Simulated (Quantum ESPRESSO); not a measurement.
# Worked example: self-consistent single point of SiO2 (P4_2/mnm, 6 atoms in the cell) in Quantum ESPRESSO

Level of theory: PBE, GBRV 1.5 ultrasoft (PBE) pseudopotentials (plane waves; Quantum ESPRESSO).

This input was run:

```fortran
&control
 calculation = 'scf',
 prefix = 'pwscf',
 outdir = './tmp',
 pseudo_dir = './',
 tprnfor = .true.,
 tstress = .true.,
/
&system
 ibrav = 0,
 nat = 6,
 ntyp = 2,
 ecutwfc = 40,
 ecutrho = 200,
 occupations = 'smearing',
 smearing = 'fermi-dirac',
 degauss = 0.00147,
/
&electrons
 conv_thr = 1.0d-8,
 mixing_beta = 0.4,
/
ATOMIC_SPECIES
Si    28.0850  si_pbe_v1.uspp.F.UPF
O     15.9990  o_pbe_v1.2.uspp.F.UPF
CELL_PARAMETERS angstrom
   4.1925400000     0.0000000000     0.0000000000
   0.0000000000     4.1925400000     0.0000000000
   0.0000000000     0.0000000000     2.6780100000
ATOMIC_POSITIONS angstrom
Si    0.0000000000    0.0000000000    0.0000000000
Si    2.0962700000    2.0962700000    1.3390050000
O     1.2829172400    1.2829172400    0.0000000000
O     3.3791872400    0.8133527600    1.3390050000
O     0.8133527600    3.3791872400    1.3390050000
O     2.9096227600    2.9096227600    0.0000000000
K_POINTS automatic
5 5 8  0 0 0
```

Log, with long lists cut:

```
     Message from routine setup:
     using ibrav=0 with symmetry is DISCOURAGED, use correct ibrav instead
     G-vector sticks info
     --------------------
     sticks:   dense  smooth     PW     G-vecs:    dense   smooth      PW
     Sum         997     793    241                15171    10821    1899

     bravais-lattice index     =            0
     lattice parameter (alat)  =       7.9228  a.u.
     unit-cell volume          =     317.6605 (a.u.)^3
     number of atoms/cell      =            6
     number of atomic types    =            2
     number of electrons       =        32.00
     number of Kohn-Sham states=           20
     kinetic-energy cutoff     =      40.0000  Ry
     charge density cutoff     =     200.0000  Ry
     scf convergence threshold =      1.0E-08
     mixing beta               =       0.4000
     number of iterations used =            8  plain     mixing
     Exchange-correlation= SLA  PW   PBE  PBE
                           (   1   4   3   4   0   0   0)

     crystal axes: (cart. coord. in units of alat)
               a(1) = (   1.000000   0.000000   0.000000 )
               a(2) = (   0.000000   1.000000   0.000000 )
               a(3) = (   0.000000   0.000000   0.638756 )

     reciprocal axes: (cart. coord. in units 2 pi/alat)
               b(1) = (  1.000000  0.000000  0.000000 )
               b(2) = (  0.000000  1.000000  0.000000 )
               b(3) = (  0.000000  0.000000  1.565543 )

     ./si_pbe_v1.uspp.F.UPF
     Pseudo is Ultrasoft + core correction, Zval =  4.0
     Using radial grid of  899 points,  6 beta functions with:
     Q(r) pseudized with  8 coefficients,  rinner =    0.900   0.900   0.900
                                                       0.900   0.900

     ./o_pbe_v1.2.uspp.F.UPF
     Pseudo is Ultrasoft + core correction, Zval =  6.0
     Using radial grid of  737 points,  5 beta functions with:
     Q(r) pseudized with  8 coefficients,  rinner =    0.900   0.900   0.900
                                                       0.900   0.900

     atomic species   valence    mass     pseudopotential
     Si                4.00    28.08500     Si( 1.00)
     O                 6.00    15.99900     O ( 1.00)

     16 Sym. Ops., with inversion, found ( 8 have fractional translation)

   Cartesian axes

     site n.     atom                  positions (alat units)
         1        Si     tau(   1) = (   0.0000000   0.0000000   0.0000000  )
         2        Si     tau(   2) = (   0.5000000   0.5000000   0.3193780  )
         3        O      tau(   3) = (   0.3060000   0.3060000   0.0000000  )
         4        O      tau(   4) = (   0.8060000   0.1940000   0.3193780  )
         5        O      tau(   5) = (   0.1940000   0.8060000   0.3193780  )
         6        O      tau(   6) = (   0.6940000   0.6940000   0.0000000  )

     number of k points=    30  Fermi-Dirac smearing, width (Ry)=  0.0015
                       cart. coord. in units 2pi/alat
        k(    1) = (   0.0000000   0.0000000   0.0000000), wk =   0.0100000
        k(    2) = (   0.0000000   0.0000000   0.1956929), wk =   0.0200000
        k(    3) = (   0.0000000   0.0000000   0.3913858), wk =   0.0200000
   [... 27 lines left out ...]

     Dense  grid:    15171 G-vectors     FFT dimensions: (  36,  36,  24)

     Smooth grid:    10821 G-vectors     FFT dimensions: (  32,  32,  24)

     Initial potential from superposition of free atoms

     starting charge      31.9987, renormalised to      32.0000

     Self-consistent Calculation

     iteration #  1     ecut=    40.00 Ry     beta= 0.40
     Davidson diagonalization with overlap
     ethr =  1.00E-02,  avg # of iterations =  3.0

     total energy              =    -148.72255189 Ry
     estimated scf accuracy    <       1.14717474 Ry

     iteration #  2     ecut=    40.00 Ry     beta= 0.40
     Davidson diagonalization with overlap
     ethr =  3.58E-03,  avg # of iterations =  2.0

     total energy              =    -148.94815400 Ry
     estimated scf accuracy    <       0.02924865 Ry

     iteration #  3     ecut=    40.00 Ry     beta= 0.40
     Davidson diagonalization with overlap
     ethr =  9.14E-05,  avg # of iterations =  4.6

     total energy              =    -148.95142008 Ry
     estimated scf accuracy    <       0.01207917 Ry

   [... 4 blocks of this kind left out ...]

     iteration #  8     ecut=    40.00 Ry     beta= 0.40
     Davidson diagonalization with overlap
     ethr =  5.64E-09,  avg # of iterations =  2.0

     total energy              =    -148.95267683 Ry
     estimated scf accuracy    <       0.00000014 Ry

     iteration #  9     ecut=    40.00 Ry     beta= 0.40
     Davidson diagonalization with overlap
     ethr =  4.39E-10,  avg # of iterations =  2.0

     End of self-consistent calculation

          k = 0.0000 0.0000 0.0000 (  1363 PWs)   bands (ev):

   -12.0391  -8.4535  -8.4535  -8.2152  -0.4198   4.0310   4.0310   4.2327
     5.0397   5.3467   7.2864   7.2864   7.8947   9.5234   9.5234  10.3945
    15.8683  17.0835  18.8507  18.8507

          k = 0.0000 0.0000 0.1957 (  1354 PWs)   bands (ev):

   -11.8339  -8.3498  -8.3498  -8.1945  -0.3426   4.2034   4.2034   4.4579
     4.4892   5.0505   6.6068   6.6068   7.1760   9.3729   9.3729  10.2081
    16.5972  18.1549  19.7303  19.7303

   [... 28 blocks of this kind left out ...]

     the Fermi energy is    14.3974 ev

!    total energy              =    -148.95267689 Ry
     estimated scf accuracy    <          1.5E-09 Ry
     smearing contrib. (-TS)   =       0.00000000 Ry
     internal energy E=F+TS    =    -148.95267689 Ry

     The total energy is F=E-TS. E is the sum of the following terms:
     one-electron contribution =     -14.86615716 Ry
     hartree contribution      =      32.21239281 Ry
     xc contribution           =     -38.91007358 Ry
     ewald contribution        =    -127.38883895 Ry

     convergence has been achieved in   9 iterations

     Forces acting on atoms (cartesian axes, Ry/au):

     atom    1 type  1   force =     0.00000000    0.00000000   -0.00000000
     atom    2 type  1   force =     0.00000000    0.00000000    0.00000000
     atom    3 type  2   force =    -0.00100172   -0.00100172    0.00000000
     atom    4 type  2   force =    -0.00100172    0.00100172    0.00000000
     atom    5 type  2   force =     0.00100172   -0.00100172    0.00000000
     atom    6 type  2   force =     0.00100172    0.00100172    0.00000000

     Total force =     0.002833     Total SCF correction =     0.000060

          total   stress  (Ry/bohr**3)                   (kbar)     P=       74.98
   0.00051057   0.00000000   0.00000000           75.11        0.00        0.00
   0.00000000   0.00051057   0.00000000            0.00       75.11        0.00
   0.00000000   0.00000000   0.00050789            0.00        0.00       74.71

   JOB DONE.
```

The run converged in 9 iterations.

The starting cell has typed, rounded lattice constants, without a prior relaxation at this level. Its lattice was rescaled by up to half a per cent. With a pressure of about 7 GPa the cell is away from its equilibrium volume at this level.
